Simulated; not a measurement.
**How far PBE-D3(BJ) and PBEsol-D3(BJ) part for GaS, biaxial strain +0.85 %, plane normal [001], relaxed out of plane**

The parent structure is GaS in the beta-GaS type structure (space group P6_3/mmc, No. 194; a = 3.5908 Å, c = 15.4499 Å; layered, stacked along the Cartesian z axis). Axes: x lies along a and z along c of the hexagonal cell.

(Cell as relaxed with PBE-D3(BJ).)

Levels (PAW, earlier PAW set): PBE-D3(BJ) (420 eV, no spin-orbit coupling); PBEsol-D3(BJ) (420 eV, without spin-orbit coupling).

Each level relaxes its own structure.

| base | PBE-D3(BJ) | PBEsol-D3(BJ) |
|---|---|---|
| volume per atom | 21.57 Å³ | 20.34 Å³ |
| lattice parameter a | 3.591 Å | 3.534 Å |
| band gap | 1.56 eV | 1.29 eV |

The change: biaxial strain +0.85 %, plane normal [001], relaxed out of plane (Cartesian); in-plane vectors clamped, the third vector and the atoms free.

| quantity | PBE-D3(BJ) | PBEsol-D3(BJ) |
|---|---|---|
| hole mass | 0.15 mₑ out of plane, 2.4 mₑ in plane (at Γ) | (withheld) |
| pressure (mean of the normal stresses, compression positive) | -0.74 GPa | (withheld) |
| shortest interatomic distance | 2.350 Å | (withheld) |
| shift of the gap caused by the change | -0.11 eV | (withheld) |
| gap character | direct at Γ | (withheld) |

Question: Predict the PBEsol-D3(BJ) column.

Answer: 
- hole mass, PBEsol-D3(BJ): 0.13 mₑ out of plane, 1.8 mₑ in plane (at Γ)
- pressure (mean of the normal stresses, compression positive), PBEsol-D3(BJ): -0.80 GPa
- shortest interatomic distance, PBEsol-D3(BJ): 2.323 Å
- shift of the gap caused by the change, PBEsol-D3(BJ): -0.06 eV
- gap character, PBEsol-D3(BJ): indirect, Γ → M

PBE-D3(BJ)'s pressure lies 0.06 GPa above PBEsol-D3(BJ)'s; PBE-D3(BJ)'s shortest interatomic distance lies 0.027 Å above PBEsol-D3(BJ)'s (1.2 %); PBE-D3(BJ)'s shift of the gap caused by the change lies 0.044 eV below PBEsol-D3(BJ)'s; they disagree on the gap character. Neither level is exact; PBEsol-D3(BJ) is the comparison here, not a measurement.

Effective masses come from finite differences of ±0.01 Å⁻¹. Whether these cells are dynamically stable was not tested.
